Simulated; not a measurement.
Consider KZnF$_{3}$ in the cubic perovskite structure (space group Pm-3m, No. 221; a = 4.127 Å). Axes: x, y, z lie along the cube axes.

Method: PBE (PAW; 420 eV plane waves; no spin-orbit coupling).

Strains are applied to the cell and any free atomic positions relax.

One change was made to it. Results:

| quantity | base | after |
|---|---|---|
| band gap | 3.71 eV | 3.60 eV |
| electron mass | 0.44 mₑ (at Γ) | 0.44 mₑ (at Γ) |
| energy relative to the base (free energy F) | 0 meV/atom | +2.7 meV/atom |

### Question
Which of these changes matches the shifts?
A) uniaxial strain ε_zz = +3.00 %
B) uniaxial strain ε_zz = +2.40 %
C) uniaxial strain ε_zz = +1.20 %

### Answer
B, uniaxial strain ε_zz = +2.40 %. For comparison, the energy relative to the base in the other runs: uniaxial strain ε_zz = +3.00 % gives +4.1 meV/atom; uniaxial strain ε_zz = +1.20 % gives +0.7 meV/atom.

Masses are band curvatures over ±0.01 Å⁻¹ around the edge. Whether these cells are dynamically stable was not tested. Many cubic perovskites are stable only at high temperature; tilts and polar distortions were not tested.
